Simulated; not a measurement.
```yaml
crystal:
  lattice:
    - [5.33238, 0.00000, 0.00000]
    - [0.00000, 5.33238, 0.00000]
    - [0.00000, 0.00000, 10.55463]
  atoms:
    - { symbol: Cu, position: [0.00000, 0.00000, 0.00000] }
    - { symbol: Cu, position: [0.50000, 0.50000, 0.50000] }
    - { symbol: Cu, position: [0.00000, 0.50000, 0.25341] }
    - { symbol: Cu, position: [0.50000, 0.00000, 0.74659] }
    - { symbol: Zn, position: [0.50000, 0.00000, 0.25297] }
    - { symbol: Zn, position: [0.00000, 0.50000, 0.74703] }
    - { symbol: Si, position: [0.00000, 0.00000, 0.50000] }
    - { symbol: Ge, position: [0.50000, 0.50000, 0.00000] }
    - { symbol: S, position: [0.24825, 0.74265, 0.12513] }
    - { symbol: S, position: [0.75903, 0.23354, 0.61705] }
    - { symbol: S, position: [0.23354, 0.24097, 0.38295] }
    - { symbol: S, position: [0.74265, 0.75175, 0.87487] }
    - { symbol: S, position: [0.24097, 0.76646, 0.61705] }
    - { symbol: S, position: [0.75175, 0.25735, 0.12513] }
    - { symbol: S, position: [0.25735, 0.24825, 0.87487] }
    - { symbol: S, position: [0.76646, 0.75903, 0.38295] }
```

The numbers are results of PBE (plane waves to 420 eV, PAW), not measurements. No spin–orbit coupling; PBE gaps are too small against experiment. Its k-point mesh 4×4×2, Fermi–Dirac width 0.01 eV.

### Question
Give the composition and order of this alloy cell, and its volume, bond lengths and gap.

### Answer
A 16-atom cell of Cu2Zn(Ge,Si)S4 started in the kesterite structure, site fractions Ge 0.500, Si 0.500, short-range order +1.00 among the nearest mixed sites of the first mixed sublattice (0 is random, a negative value favours unlike neighbours), space group P-4 at the end, an ordered arrangement that its symmetry holds.
* **volume per atom**: 18.76 Å³
* **Cu–S bonds (within 1.22 times the sum of covalent radii)**: 2.314 Å on average, from 2.293 to 2.335 (16)
* **S–Zn bonds (within 1.22 times the sum of covalent radii)**: 2.351 Å on average, from 2.346 to 2.356 (8)
* **S–Si bonds (within 1.22 times the sum of covalent radii)**: 2.174 Å on average, from 2.174 to 2.174 (4)
* **Ge–S bonds (within 1.22 times the sum of covalent radii)**: 2.285 Å on average, from 2.285 to 2.285 (4)
* **PBE gap over the mesh and listed points off it**: 0.85 eV
